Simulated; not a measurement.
An input for (MgS)4/(CdS)5 zinc blende (111) superlattice on CdS (MgS and CdS held in this type, which need not be the stable form):

Input:
```yaml
crystal:
  lattice:
    - [4.190797764, -0.000000029, 0.0]
    - [-2.095398858, 3.629337341, 0.0]
    - [0.0, 0.0, 29.855339591]
  atoms:
    - { symbol: Mg, position: [0.0, 0.0, 0.0] }
    - { symbol: S, position: [0.0, 0.0, 0.0800533] }
    - { symbol: Mg, position: [0.3333333, 0.6666667, 0.1067377] }
    - { symbol: S, position: [0.3333333, 0.6666667, 0.1867909] }
    - { symbol: Mg, position: [0.6666667, 0.3333333, 0.2134753] }
    - { symbol: S, position: [0.6666667, 0.3333333, 0.2935286] }
    - { symbol: Mg, position: [0.0, 0.0, 0.320213] }
    - { symbol: S, position: [0.0, 0.0, 0.4002663] }
    - { symbol: Cd, position: [0.3333333, 0.6666667, 0.4289187] }
    - { symbol: S, position: [0.3333333, 0.6666667, 0.5148761] }
    - { symbol: Cd, position: [0.6666667, 0.3333333, 0.5435286] }
    - { symbol: S, position: [0.6666667, 0.3333333, 0.629486] }
    - { symbol: Cd, position: [0.0, 0.0, 0.6581385] }
    - { symbol: S, position: [0.0, 0.0, 0.7440959] }
    - { symbol: Cd, position: [0.3333333, 0.6666667, 0.7727483] }
    - { symbol: S, position: [0.3333333, 0.6666667, 0.8587057] }
    - { symbol: Cd, position: [0.6666667, 0.3333333, 0.8873582] }
    - { symbol: S, position: [0.6666667, 0.3333333, 0.9733156] }
basis:
  ecutwfc: 420
  ecutrho_ratio: 4
  xc_grid: 2
kpoints:
  mp_grid: { grid: [9, 9, 1] }
hamiltonian:
  xc: pbe
  dispersion: none
  pseudopotentials: { kind: paw }
scf:
  n_extra_bands: 16
  occupations: { method: fermi_dirac, width: 0.01 }
output:
  forces: true
  stress: true
  eigenstates:
    kpoints:
      - [0, 0, 0]
      - [0, 0, 0.5]
      - [0.333333333333, 0.333333333333, 0]
      - [0.5, 0, 0]
    e_range: [-4.0, 6.0]
    localisation: true
relax:
  f_tol: 0.02
  max_steps: 60
  cell: { fix: [a, b, angles], stress_tol: 0.08 }
```

Computed with PBE (plane waves to 420 eV, PAW). Scalar-relativistic, without spin–orbit coupling. Its k-point mesh 9×9×1, Fermi–Dirac width 0.01 eV.

Question: Write the closing report of this run, without the band table and long remarks, to eight decimals at most.

Answer: 
```
SCF converged after 5 iterations
Free energy (F): -57103.848544 eV
Harris-Foulkes:  -57103.848544 eV  (|F-HF|=4.95e-10)
Internal energy: -57103.848544 eV  (E = F + TS)
E sigma→0 (E₀):  -57103.848544 eV
Fermi energy:    5.672457 eV
--- Per-component energies (eV) ---
  E_band       = -4175.703715
  E_kinetic    = 3784.709310
  E_local      = -39266.679109  (includes V_loc(G=0)·N_el)
  E_nonlocal   = 804.945521
  E_hartree    = 17702.868816
  E_xc         = -1872.650862
  E_vxc        = -2042.920555  (∫ρ·V_xc dr)
  E_paw        = -26991.367263  (= ΣΔE_a)
  E_vpaw       = -2861.497064  (= ΣTr[D̂ρ^β])
  E_aug_tail   = 0.000079  (compensation charges beyond the density's cutoff)
  E_ewald      = -11265.675035
  E_smearing   = 0.000000  (= −TS)
  E_closure    = 0.000000  (closes the sum)
  Σ components = -57103.848544   (vs F -57103.848544, Δ=0.00e0)
--- Forces (eV/Å), atoms counted from 1 ---
  atom   1  Mg     0.00000000     0.00000000     0.00091421
  atom   2  S     0.00000000    0.00000000     0.00660870
  atom   3  Mg     0.00000000     0.00000000    -0.00752643
  atom   4  S     0.00000000    0.00000000     0.00756529
  atom   5  Mg     0.00000000     0.00000000    -0.00792217
  atom   6  S     0.00000000    0.00000000     0.00780825
  atom   7  Mg     0.00000000     0.00000000    -0.00724439
  atom   8  S     0.00000000    0.00000000     0.01443335
  atom   9  Cd     0.00000000     0.00000000    -0.01194075
  atom  10  S     0.00000000    0.00000000     0.00351826
  atom  11  Cd     0.00000000     0.00000000    -0.01094609
  atom  12  S     0.00000000    0.00000000     0.00906941
  atom  13  Cd     0.00000000     0.00000000    -0.01109831
  atom  14  S     0.00000000    0.00000000     0.01461669
  atom  15  Cd     0.00000000     0.00000000    -0.01126935
  atom  16  S     0.00000000    0.00000000     0.01262640
  atom  17  Cd     0.00000000     0.00000000    -0.00712487
  atom  18  S     0.00000000    0.00000000    -0.00207056
  max |Σ_I F_I| component: 1.76e-5 eV/Å
--- Stress (GPa, compression-positive) ---
       -1.637902      0.000000      0.000000
        0.000000      -1.637902      0.000000
       0.000000       0.000000       0.014425
  P = ⅓ Tr σ = -1.0871 GPa (-10.871 kbar)
--- Relaxed structure (4 steps of the walk, 4 accepted, 1 SCFs on fresh bases) ---
  F+E_penalty+E_count = -57103.84854384 eV   max|allowed force component| = 1.462e-2 eV/Å   (the final SCF, on the basis selected at the relaxed cell)
  cell:  # Å, volume = 454.4357 Å³
    - [4.19079776, -2.83564065e-8, 0.0]
    - [-2.09539886, 3.62933734, 0.0]
    - [0.0, 0.0, 29.87778745]
  atoms:
    - { symbol: Mg, position: [0.0, 0.0, -0.00233370] }
    - { symbol: S, position: [0.0, 0.0, 0.08032442] }
    - { symbol: Mg, position: [0.33333333, 0.66666667, 0.10472817] }
    - { symbol: S, position: [0.33333333, 0.66666667, 0.18731587] }
    - { symbol: Mg, position: [0.66666667, 0.33333333, 0.21173266] }
    - { symbol: S, position: [0.66666667, 0.33333333, 0.29431716] }
    - { symbol: Mg, position: [0.0, 0.0, 0.31847218] }
    - { symbol: S, position: [0.0, 0.0, 0.40097509] }
    - { symbol: Cd, position: [0.33333333, 0.66666667, 0.42968310] }
    - { symbol: S, position: [0.33333333, 0.66666667, 0.51560702] }
    - { symbol: Cd, position: [0.66666667, 0.33333333, 0.54411261] }
    - { symbol: S, position: [0.66666667, 0.33333333, 0.63008167] }
    - { symbol: Cd, position: [0.0, 0.0, 0.65859963] }
    - { symbol: S, position: [0.0, 0.0, 0.74455599] }
    - { symbol: Cd, position: [0.33333333, 0.66666667, 0.77309425] }
    - { symbol: S, position: [0.33333333, 0.66666667, 0.85906394] }
    - { symbol: Cd, position: [0.66666667, 0.33333333, 0.88790036] }
    - { symbol: S, position: [0.66666667, 0.33333333, 0.97400628] }
```

Cost: about 4 core-minutes (a rough figure).
